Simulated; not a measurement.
Base system: PbSe in the rock salt structure (space group Fm-3m, No. 225; a = 6.218 Å). Axes: x, y, z lie along the cube axes.

All numbers come from DFT with PBE, PAW potentials and a 420 eV plane-wave cutoff, no spin-orbit coupling.

Strains are applied to the cell and any free atomic positions relax.

One change was made to it. Results:

| quantity | base | after |
|---|---|---|
| band gap | 0.43 eV | 0.38 eV |
| energy relative to the base (free energy F) | 0 meV/atom | +2.6 meV/atom |

**Question.** Name the change that was made.
A) uniaxial strain ε_zz = −2.00 %
B) uniaxial strain ε_zz = +0.50 %
C) uniaxial strain ε_zz = +3.00 %
D) uniaxial strain ε_zz = −1.50 %
E) uniaxial strain ε_zz = −0.50 %

**Answer.** D, uniaxial strain ε_zz = −1.50 %. For comparison, the energy relative to the base in the other runs: uniaxial strain ε_zz = −0.50 % gives +0.3 meV/atom; uniaxial strain ε_zz = +0.50 % gives +0.3 meV/atom; uniaxial strain ε_zz = −2.00 % gives +4.7 meV/atom; uniaxial strain ε_zz = +3.00 % gives +8.6 meV/atom.

With Pb present, leaving out spin-orbit coupling can change the band edges. Stability against distortions was not tested.
